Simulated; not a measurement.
Spacing of the highest filled and lowest empty level at the zone centre in eight small model glasses of hand-chosen composition and density, fast-quenched (anions pushed apart in CHGNet runs), each at its PBE geometry, by PBE and by HSE06 (plane waves, PAW). The cells are the first eight to finish that balance their formal charges (Hf18O36C only with its added carbon counted as neutral), show no moments and no lower geometry on charging where those were tested, and have a gap at both levels; defect levels can set the spacings, and exact exchange is cut at the cells' faces.

| cell | quench by | pressure (GPa) | levels at the gap | PBE (eV) | experiment, tabulated (eV) |
|---|---|---|---|---|---|
| Si24O53Ta2 | CHGNet | 1.9 | localised at both edges | 4.49 | - |
| Si24O50Sn | CHGNet | 0.0 | localised at both edges | 3.40 | - |
| Si24O45N2 | CHGNet | -1.3 | localised at the filled edge | 3.49 | - |
| In24O38Si | CHGNet | -0.9 | localised at the filled edge | 0.55 | - |
| Si24O45F6 | CHGNet | 0.0 | localised at the filled edge | 5.17 | - |
| Hf18O36C | CHGNet | -1.1 | spread | 1.59 | - |
| Si30N44Ti3 | CHGNet | 2.5 | localised at both edges | 1.21 | - |
| Si24O53Nb2 | CHGNet | 0.0 | localised at both edges | 3.37 | - |

Question: What does HSE06 give, and how does it move these values against PBE?

Answer: Si24O53Ta2 6.15, Si24O50Sn 5.22, Si24O45N2 5.26, In24O38Si 1.95, Si24O45F6 7.01, Hf18O36C 2.48, Si30N44Ti3 2.61, Si24O53Nb2 4.85 eV. It raises them by +0.88 to +1.84 eV, +1.53 eV on average. A straight line through the eight gives HSE06 = 1.14 × PBE +1.14 eV, with a scatter of 0.21 eV.
